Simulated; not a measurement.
The cell is built on a prototype and need not be the phase stable at ambient conditions.

By PBEsol, the system below comes out a metal.

A figure of merit of an interconnect metal is its ballistic conductance per area.

```
Bi3Ni
1.0
    6.58256     0.00000     0.00000
   -3.29128     5.70066     0.00000
    3.29128     1.90022     2.68732
Bi Ni
3 1
Cartesian
  1.64564   2.85033   0.00000
 -1.64564   2.85033   0.00000
  3.29128   0.00000   0.00000
  0.00000   0.00000   0.00000
```

Space group of this cell: Pm-3m, Cu3Au type. The cell was relaxed by PBE-D3(BJ).

Signs of the converged moments (0: under 0.4 μB), in the order of the atoms: 0 0 0 0.

The current flows along the normal of the first two printed cell vectors. No spin-orbit coupling; the value is a mean over 0.1 eV about the Fermi level. The run is spin-polarised; it started with a moment on Ni and converged to a non-magnetic state.

**Question.** Compute, with PBEsol run with an electronic-structure code, the ballistic conductance per area.

**Answer.** 0.72 × 10¹⁵ S/m² for both spins.
